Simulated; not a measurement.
# What O → Cl does to NaNbO3

Base system: NaNbO3 in the cubic perovskite structure (space group Pm-3m, No. 221; a = 3.944 Å; a model cell).

Now apply this change: full substitution O → Cl; the structure is relaxed again.

The values are results of PBEsol (PAW, scalar-relativistic without spin-orbit coupling), not measurements. k-mesh 10×10×10 (Γ-centred); smearing 0.05 eV (Fermi–Dirac), for the changed cell.

```json
[
 {"quantity": "shortest interatomic distance", "base": "3.727 bohr", "changed": "4.615 bohr", "shift": "+0.888 bohr"},
 {"quantity": "band gap", "base": "1.64 eV", "changed": "zero", "shift": "–"}
]
```

Final structure:

```
CELL_PARAMETERS angstrom
      4.88391     0.00000     0.00000
      0.00000     4.88391     0.00000
      0.00000     0.00000     4.88391
ATOMIC_POSITIONS crystal
  Na 0.00000 0.00000 0.00000
  Nb 0.50000 0.50000 0.50000
  Cl 0.00000 0.50000 0.50000
  Cl 0.50000 0.50000 0.00000
  Cl 0.50000 0.00000 0.50000
```

Whether these cells are dynamically stable was not tested. As relaxed here, NaNbCl3 is a hypothetical phase, not in the database extracts checked. No Hubbard U is applied, and correlation can decide whether such a compound is a metal. The final runs are not spin-polarised. An odd electron count without spin: NaNbCl3. Many cubic perovskites are stable only at high temperature; tilts and polar distortions were not tested. NaNbCl3 has a high density of states at the Fermi level and may be magnetic at this level.
